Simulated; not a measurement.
K: response to strain

The reference is K in the bcc (W type) structure (space group Im-3m, No. 229; a = 5.2146 Å; relaxed with 0.1 eV smearing). Axes: x, y, z lie along the cube axes.

Strains are applied to the cell and any free atomic positions relax; under biaxial strain the out-of-plane vector relaxes too.

Computed with plane-wave PAW DFT at the PBEsol level (unnamed code 420 eV), no spin-orbit coupling.

```tsv
biaxial strain, plane normal [001], relaxed out of plane (%)	out-of-plane strain (%)
-3	6.19
-2.5	5.04
-2	3.99
-1.5	2.98
-1	2.02
-0.5	?
0	0.00
```

Task: Fit ε⊥ = −νε + γε² (strains in %) to the rows shown and predict the withheld row.

Result: Least squares on the printed values gives ν = 1.92 (the biaxial Poisson response) and γ = 0.043 (largest residual 0.05 %); this predicts 0.97 %, and the run gives 1.08 %, 0.11 higher.

Stability against distortions was not tested.
